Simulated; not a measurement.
An input (plane-wave PAW DFT at the r2SCAN+rVV10 level (500 eV), no spin-orbit coupling):

Input:
```yaml
crystal:
  lattice:
    - [2.499254151, 0, 0]
    - [-1.2496270755, 2.1644175853, 0]
    - [0, 0, 7.0046011828]
  atoms:
    - { symbol: B, position: [0.3333333333, 0.6666666667, 0.25] }
    - { symbol: N, position: [0, 0, 0.25] }
    - { symbol: B, position: [0.6666666667, 0.3333333333, 0.75] }
    - { symbol: N, position: [0, 0, 0.75] }
basis: { ecutwfc: 500, ecutrho_ratio: 4, xc_grid: 4, fft_grid_basis: typed }
kpoints: { mp_grid: { grid: [15, 15, 5] } }
hamiltonian:
  xc: r2scan
  dispersion: rvv10
  pseudopotentials: { kind: paw }
scf: { occupations: { method: fermi_dirac, width: 0.05 }, convergence: { dr2_threshold: 0.0000000004 } }
output: { forces: true, stress: true }
checkpoint: { write: state.ck, write_every: 1000 }
```

Q: Which symmetry and how many k-points will the program report, and about how many plane waves at Γ?

A: Space group P63/mmc (ITA 194) with 24 operations, k-points 81 of 1125, and 991 plane waves at Γ.

No phonon test of stability was made. The cell was made from BN in the h-BN type structure (space group P6_3/mmc, No. 194; layered, stacked along the Cartesian z axis) by this change: the layers are restacked (two layers a cell, second turned by 180° and shifted by a/√3 one way, start P6_3/mmc; a/√3 is a third of the long diagonal of a hexagonal layer's cell, and shifts in brackets are in units of the in-plane vectors) and relaxed.
